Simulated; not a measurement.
**Ge on the Cu site (Ge_Cu) (fcc Cu host)**

These are PBE, PAW (plane waves to 420 eV) values and carry that method's errors. Details: 32-site cell; 6×6×6 shifted k-points; start: the Cu site; no Hubbard U; energies good to tenths of an eV; the relaxation kept the symmetry of the starting site.

Neighbours after relaxation, in Å: of the Ge atom: Cu 2.59, Cu 2.59, Cu 2.59, Cu 2.59, Cu 2.59, Cu 2.59, Cu 2.59, Cu 2.59 (the shell may go on).

Formation energies E_f are those of the neutral cell. Chemical conditions: host crystal and elements as references (Δμ(Cu) = 0.00 eV, Δμ(Ge) = 0.00 eV; Ge taken from its element, since no compound that bounds it was computed at this level; only phases computed here count, gases as isolated molecules at 0 K). Reference phases: Cu: fcc Cu, Ge: germanium.

| charge | moment (μB) | point group | largest move off a lattice site (Å) | E_f, host crystal and elements as references (eV) |
|---|---|---|---|---|
| 0 | not spin-polarised | Oh | 0.02 | 0.03 |

Point groups are those of the whole cell at tolerances of 0.03 and 0.1 Å ("near" where only the looser one holds); none is given for unsettled states.

All states together cost very roughly 8 core-minutes.
